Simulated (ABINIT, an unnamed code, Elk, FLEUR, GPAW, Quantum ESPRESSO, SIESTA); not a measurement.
**FeCo (Pm-3m, 2 atoms in the cell) computed with different codes at matched settings**

Self-consistent single point.

```xyz
2
Lattice="2.7868 0.0000 0.0000 0.0000 2.7868 0.0000 0.0000 0.0000 2.7868" Properties=species:S:1:pos:R:3 pbc="T T T"
Fe     0.0000     0.0000     0.0000
Co     1.3934     1.3934     1.3934
```
Moments meant for the start (each program seeds them in its own way; μB, in the order of the atoms Fe Co): 4.0 3.0.

All programs got the same cell, k-point mesh and kind of occupations, and the same starting moments (in the unnamed code's words: kpoints.mp_grid.grid = 16 16 16; magnetization.spin_polarized = true; scf.occupations.method = gaussian; scf.occupations.width = 0.0037 Ry); potentials, basis and cutoffs are each program's usual ones.

```tsv
code	model	pressure (GPa)	size of the net moment (μB/atom)	k-points	cutoff
unnamed code	PBE, PAW files	13.25	2.21	165	default
Quantum ESPRESSO	PBE, PSlibrary PAW (PBE) pseudopotentials	13.55	2.21	165	55 Ry
SIESTA	GGA PBE, numerical atomic orbitals DZP, PseudoDojo PBE standard norm-conserving potentials (rewritten from UPF to PSML)	7.80	2.26	2192	grid 350 Ry
GPAW	PBE, GPAW PAW datasets PBE (gpaw-data 1.0.1)	15.24	2.22	165	800 eV
FLEUR	PBE, all-electron FLAPW (FLEUR), scalar-relativistic valence	–	2.22	165	Kmax 4 1/bohr
Elk	PBE, all-electron FP-LAPW, Elk's shipped species files, APW+lo basis with extra local orbitals	–	2.20	165	rgkmax 7.5
ABINIT	PBE, norm-conserving pseudopotentials (PseudoDojo nc-sr-05 PBE standard)	14.54	2.26	165	1306 eV
```

A dash marks a value that a program does not give, or that is left out as unsure.

The spread over the programs that give each value: pressure within 7.44 GPa; size of the net moment within 0.06 μB/atom.

The starting cell comes from a database of computed structures (which also holds hypothetical and non-ambient phases and stackings), without a prior relaxation at this level. Its lattice was rescaled by a random factor within 2.5 % of one. On the unnamed code's run: The magnetic order is the one reached from the typed start; others were not searched systematically. In the base run, with a pressure of about 14 GPa the cell is away from its equilibrium volume at this level.

Task: Why do the programs differ, and what cannot be compared?

Result: Differences of this kind can come from the potentials, where these differ, and from what each basis and cutoff leave unconverged. The valence holds different numbers of electrons (unnamed code 33, Quantum ESPRESSO 17, SIESTA 33, GPAW 17, FLEUR 33, ABINIT 33). The zero of total energies and Fermi levels follows the potentials and each program's conventions, so they are not compared here. SIESTA uses small atom-centred bases, whose incompleteness enters pressures, forces and empty levels differently from a plane-wave cutoff. FLEUR and Elk treat all electrons, but the usual bases taken here (sphere radii, linearisation, local orbitals, empty states) were not tested for convergence, so the values are no reference for the others. The unnamed code's pressure is given at a fixed set of plane waves, as the other plane-wave codes print theirs; with its correction for the finite basis it is 13.57 GPa (the shift shows that the cutoff is not fully converged for the pressure). The unnamed code's smearing width was typed in Ry to four decimals, so it matches the others to a few per cent. Site moments depend on each program's spheres or projections; the total moment of the cell does not. The programs reduce the same mesh by symmetry to different extents, which changes the work and not the result. In the pressure, SIESTA (by 6.24) and GPAW (by 1.20) lie more than 1 GPa from the median of the plane-wave programs.

Keys are those of the unnamed code.
